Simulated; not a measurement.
A (0001) superlattice of 9 layers of ZnO and 9 of CdO (both in the wurtzite type), in-plane lattice that of ZnO; the cell holds Zn9O18Cd9 (CdO held in this type, which need not be the stable form). The layers are 23.8 Å (ZnO) and 29.1 Å (CdO) thick, and the averaged potential energy of an electron has a slope of +5.6 MV/cm × e in ZnO.

Calculation: PBE (plane waves to 420 eV, PAW). Scalar-relativistic, without spin–orbit coupling. Its k-point mesh 12×12×1, Fermi–Dirac width 0.01 eV.

Task: What slope does periodicity ask of CdO, and what drop builds up across ZnO?

Result: The potential must return over a period, so the slope in CdO is −(+5.6) × 23.8 / 29.1 = -4.6 MV/cm × e if the steps at the two interfaces cancel; the supercell shows -3.2, so the steps don't cancel here or the slopes aren't even throughout the layers. PBE leaves bulk CdO in this strained form without a gap and the superlattice with one of only about 0.07 eV, so charge moving between the interfaces may limit these fields. The drop across ZnO is 1.33 eV.
